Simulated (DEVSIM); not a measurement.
System: TiN/TiO2/p-In0.53Ga0.47As capacitor, at 400 K.

Layer 1 from the left is TiO2, thickness (nm) 7.50. Layer 2 from the left is In0.53Ga0.47As, thickness (nm) 6600, Na (cm⁻³) 7.4e15.

Metal gate on the left, work function 4.7 eV. Fixed charge at the semiconductor interface 1.9e12 cm⁻² (in units of +e); interface traps 1e12 cm⁻² eV⁻¹, uniform in energy, neutral level at 0.5 of the gap above the valence band.

This is a model device: material constants are rounded textbook-type values typed into the input, and sizes, dopings and lifetimes were drawn at random. Values at 300 K; Nc and Nv go as T^1.5, mobilities as T to minus their exponent, the gap by Varshni's rule with the affinity fixed.

TiO2: gap (eV) 3.2, affinity (eV) 3.9, permittivity 60. In0.53Ga0.47As: gap (eV) 0.74, affinity (eV) 4.51, permittivity 13.9, Nc (cm⁻³) 2.1e17, Nv (cm⁻³) 7.7e18, Varshni α (eV/K) 0.00035, Varshni β (K) 190.

DEVSIM, 1D Poisson equation in equilibrium, Boltzmann statistics, complete ionisation; no quantum confinement or tunnelling. Metal contacts follow the ideal Schottky-Mott rule: no Fermi-level pinning, no interface dipoles.

What does the simulation give for the threshold voltage (band bending 2φF), the minimum of the low-frequency capacitance?

threshold voltage (band bending 2φF) 0.03 V; minimum of the low-frequency capacitance 0.218 μF/cm².
